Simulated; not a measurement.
## WSe2 (2×2) on GaSe (√3×√3), twisted by 30.0° (WSe2 trigonal-prismatic (1H); layers strained to one cell)

All values below come from PBE+D3(BJ) (plane waves to 420 eV, PAW). No spin–orbit coupling; with elements this heavy it can move edges by tenths of an eV. Its k-point mesh 6×6×1, Fermi–Dirac width 0.01 eV. A dipole correction is on.

- gap between facing atomic planes = 3.39 Å
- step of the vacuum level across the stack (top less bottom) = -0.02 eV
- in-plane strain of WSe2 against the same sheet relaxed alone = -0.6 %
- interaction energy of the frozen layers = -21.5 meV/Å²
- interaction energy without the D3 term at this geometry = +4.3 meV/Å²
- PBE gap over the mesh and listed points off it = 1.37 eV
- valence and conduction edges under the vacuum level of the lower face = 5.06 and 3.69 eV
- valence and conduction offsets, upper less lower, from the shift of the potential inside the sheets = +0.79 and +0.36 eV
- pair of offsets from the separate layers' vacuum levels = +0.80 and +0.37 eV
- alignment = type II (staggered)

```yaml
crystal:
  lattice:
    - [6.53141, 0.00000, 0.00000]
    - [-3.26571, 5.65637, 0.00000]
    - [0.00000, 0.00000, 29.36000]
  atoms:
    - { symbol: Se, position: [0.33329, 0.99975, 0.30292] }
    - { symbol: Se, position: [0.66646, 0.66671, 0.30292] }
    - { symbol: Se, position: [0.00025, 0.33354, 0.30292] }
    - { symbol: Ga, position: [0.33338, 0.33302, 0.34312] }
    - { symbol: Ga, position: [0.66698, 0.00036, 0.34312] }
    - { symbol: Ga, position: [0.99964, 0.66662, 0.34312] }
    - { symbol: Ga, position: [0.33337, 0.33299, 0.42640] }
    - { symbol: Ga, position: [0.66701, 0.00037, 0.42640] }
    - { symbol: Ga, position: [0.99963, 0.66663, 0.42640] }
    - { symbol: Se, position: [0.33324, 0.99899, 0.46655] }
    - { symbol: Se, position: [0.66575, 0.66676, 0.46655] }
    - { symbol: Se, position: [0.00101, 0.33425, 0.46655] }
    - { symbol: Se, position: [0.33329, 0.16831, 0.58227] }
    - { symbol: Se, position: [0.33333, 0.66667, 0.58190] }
    - { symbol: Se, position: [0.83169, 0.16499, 0.58227] }
    - { symbol: Se, position: [0.83501, 0.66671, 0.58227] }
    - { symbol: W, position: [0.16592, 0.33368, 0.63974] }
    - { symbol: W, position: [0.16775, 0.83408, 0.63974] }
    - { symbol: W, position: [0.66667, 0.33333, 0.63981] }
    - { symbol: W, position: [0.66632, 0.83225, 0.63974] }
    - { symbol: Se, position: [0.33320, 0.16735, 0.69739] }
    - { symbol: Se, position: [0.33333, 0.66667, 0.69740] }
    - { symbol: Se, position: [0.83265, 0.16586, 0.69739] }
    - { symbol: Se, position: [0.83414, 0.66680, 0.69739] }
```
